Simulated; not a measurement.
**SiS2 (Ibam, No. 72)**

All values below come from PBE0 (PAW).

Numerical settings: plane-wave cutoff 460 eV, 6×6×6 k mesh, Fermi–Dirac smearing 0.01 eV, scalar-relativistic PAW data made under PBE.

Cell (relaxed with PBEsol):

```
CELL_PARAMETERS angstrom
     -3.01136     4.69558     2.77253
      3.01136    -4.69558     2.77253
      3.01136     4.69558    -2.77253
ATOMIC_POSITIONS crystal
  Si 0.75000 0.75000 0.00000
  Si 0.25000 0.25000 0.00000
  S  0.87939 0.80557 0.68496
  S  0.12061 0.19443 0.31504
  S  0.62061 0.30557 0.92619
  S  0.37939 0.69443 0.07381
```

| Property | Result |
|---|---|
| band gap | 4.75 eV (indirect) |
| smallest direct gap on the k points sampled | 4.91 eV |
| Γ–Γ gap | 5.89 eV |

Note: cell and atoms aren't relaxed at this level (largest force component 0.25 eV/Å, pressure -0.4 GPa).

Computing time: roughly 5 core-minutes.
